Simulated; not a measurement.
Structure of amorphous Si24O50 on bcc W (001) (periodic cell): The first 45 atoms are the crystal; the cell repeats, so the film has two interfaces. The lateral cell is the crystal's; the film's thickness and make-up were set by hand, and it can trade atoms with the crystal's faces. No test for moments was run.

The film was packed at random, melted and quenched by ab initio MD while the crystal's atoms were held, annealed with the faces free, and all was then relaxed with DFT. The hot cell started wider than the set density and was brought back towards it in steps. It is a model cell: composition and starting density were chosen by hand. No dispersion term was used.

```
CELL_PARAMETERS angstrom
      9.55290     0.00000     0.00000
      0.00000     9.55290     0.00000
      0.00000     0.00000    21.05560
ATOMIC_POSITIONS crystal
  W  0.00093 0.00608 0.01916
  W  0.99973 0.34387 0.01084
  W  0.99955 0.67032 0.01054
  W  0.34990 0.01256 0.01446
  W  0.33782 0.34225 0.01273
  W  0.34717 0.64877 0.01590
  W  0.66432 0.99652 0.00854
  W  0.67012 0.32663 0.01054
  W  0.66194 0.67591 0.00740
  W  0.17573 0.16788 0.08748
  W  0.17649 0.50041 0.08939
  W  0.17379 0.83608 0.08636
  W  0.51007 0.16904 0.08633
  W  0.51607 0.50089 0.09020
  W  0.50552 0.83343 0.08674
  W  0.84319 0.16649 0.08732
  W  0.83936 0.50343 0.08491
  W  0.84026 0.83621 0.08567
  W  0.01242 0.00245 0.16415
  W  0.00887 0.33554 0.16124
  W  0.01034 0.66968 0.16127
  W  0.34460 0.00226 0.16355
  W  0.34386 0.33582 0.16231
  W  0.34277 0.66904 0.16267
  W  0.67717 0.00080 0.16181
  W  0.67730 0.33461 0.16292
  W  0.67662 0.67016 0.16286
  W  0.18049 0.17682 0.23795
  W  0.17398 0.50633 0.24091
  W  0.18118 0.83846 0.23805
  W  0.51383 0.16562 0.23614
  W  0.50659 0.50173 0.23869
  W  0.51300 0.83554 0.23757
  W  0.84724 0.16709 0.23792
  W  0.84302 0.50197 0.23471
  W  0.84676 0.83504 0.23658
  W  0.03209 0.00095 0.31318
  W  0.00111 0.32948 0.30697
  W  0.00031 0.68058 0.30932
  W  0.35077 0.01250 0.31686
  W  0.35902 0.32721 0.31061
  W  0.34925 0.67027 0.31415
  W  0.69395 0.99913 0.31211
  W  0.67163 0.35228 0.31720
  W  0.67733 0.66209 0.31557
  Si 0.85618 0.50913 0.63018
  Si 0.26587 0.55170 0.81051
  Si 0.76548 0.23672 0.69672
  Si 0.89191 0.80920 0.42262
  Si 0.53559 0.16254 0.37583
  Si 0.16874 0.14769 0.90617
  Si 0.16317 0.21307 0.41898
  Si 0.47451 0.52436 0.92824
  Si 0.51767 0.84047 0.36804
  Si 0.58943 0.57439 0.66274
  Si 0.28601 0.24470 0.78906
  Si 0.97628 0.60195 0.87997
  Si 0.17747 0.16964 0.56880
  Si 0.67245 0.99854 0.48276
  Si 0.34846 0.43838 0.59698
  Si 0.83042 0.12542 0.93436
  Si 0.49977 0.13093 0.77120
  Si 0.03644 0.64123 0.52222
  Si 0.89484 0.05785 0.60016
  Si 0.81617 0.49293 0.75831
  Si 0.31425 0.68463 0.68102
  Si 0.27281 0.49953 0.45327
  Si 0.62675 0.00324 0.88626
  Si 0.14691 0.87333 0.60097
  O  0.28664 0.03364 0.92753
  O  0.77011 0.08830 0.86163
  O  0.60953 0.18498 0.71836
  O  0.34201 0.12923 0.73541
  O  0.91575 0.74510 0.49303
  O  0.48147 0.70688 0.66478
  O  0.25743 0.55199 0.63817
  O  0.85896 0.55506 0.82721
  O  0.19476 0.76070 0.98395
  O  0.50924 0.35129 0.94380
  O  0.01082 0.08231 0.92440
  O  0.92096 0.54799 0.70076
  O  0.19392 0.30064 0.94052
  O  0.01169 0.27371 0.39611
  O  0.27491 0.28531 0.60382
  O  0.03836 0.83618 0.38256
  O  0.83260 0.09122 0.67083
  O  0.10952 0.53981 0.46904
  O  0.44426 0.25193 0.82260
  O  0.65505 0.53585 0.73397
  O  0.66350 0.48806 0.37771
  O  0.19038 0.05940 0.38508
  O  0.35606 0.47716 0.52037
  O  0.63732 0.59523 0.92450
  O  0.39806 0.53746 0.85848
  O  0.12555 0.61262 0.84348
  O  0.84242 0.67259 0.38041
  O  0.27642 0.34887 0.40929
  O  0.23560 0.01177 0.58070
  O  0.59280 0.14040 0.45189
  O  0.77833 0.05114 0.54318
  O  0.30776 0.66293 0.75654
  O  0.15760 0.74706 0.54859
  O  0.93296 0.73925 0.92262
  O  0.82875 0.32033 0.75884
  O  0.79886 0.95594 0.42144
  O  0.83809 0.30033 0.94158
  O  0.72179 0.61205 0.61658
  O  0.54148 0.99540 0.81664
  O  0.16286 0.16908 0.83015
  O  0.98074 0.91015 0.60814
  O  0.18033 0.19394 0.49343
  O  0.23333 0.40234 0.77376
  O  0.78860 0.34922 0.63699
  O  0.00929 0.50318 0.94333
  O  0.96970 0.53473 0.57454
  O  0.21731 0.81920 0.66636
  O  0.33523 0.61047 0.40379
  O  0.50312 0.44160 0.63048
  O  0.01344 0.18037 0.58864
```

These are PBE, scalar-relativistic without spin-orbit coupling (plane waves to 420 eV, PAW) values and carry that method's errors. Sampling: a 3×3×1 Γ-centred mesh; Fermi-Dirac width 0.1 eV; no spin polarisation. On the 2D mesh stress components reach 2.4 GPa and force components 0.06 eV/Å. The crystal spans z = 0.2 to 6.7 Å (c = 21.1 Å).

Cooling (nominally 430 K/ps over its main leg) ran many orders faster than in experiment, which tends to leave more defects and strain. A cell of this size samples the disorder only roughly.

log10 of the states by slice (weights in the atoms' Voronoi cells, binned by the atoms' height, so slices without atoms are blank; states per eV and 1 Å slice, plus 0.01; Gaussian width 0.15 eV), x = z in Å, y = E - EF in eV:

```
|990997966442332334675|
|990997966342221334675|
|990997966342211334675|
|990997966342211234675|
|990987966342100123564|
|990987966342100012564|
|980986966342100012464|
|980986965331100002465|
|980986966342100002474|
|980886966342100002464|
|980876966342100002464|
|870875966352100002464|
|880876866463200002464|
|980886966463200002564|
|980886966453100002574|
|990887966442100002574|
|990987966442100002474|
|990997976441100102474|
|990997976441100103474|
|990997976431100113574|
|990997976431100213574|
|990997976431111314684|
|990997976532323636674|
|990997966454666858785|
|890997866566887968685|
|890997877677997868685|
|890997878777997968785|
|880886878778997868885|
|880886878888987868895|
|890986879887987869795|
|890987879787987869795|
|890987878787987868795|
|880886888787987878795|
|880886888787877778795|
|780886878777876767695|
|770775778676776757697|
```
Scale: ten equal steps from -2.000 (start of '0') to 1.160 (end of '9'), in the order '0123456789'; x runs from 0.501 to 20.6, y from -6.00 (bottom) to 2.75 (top).
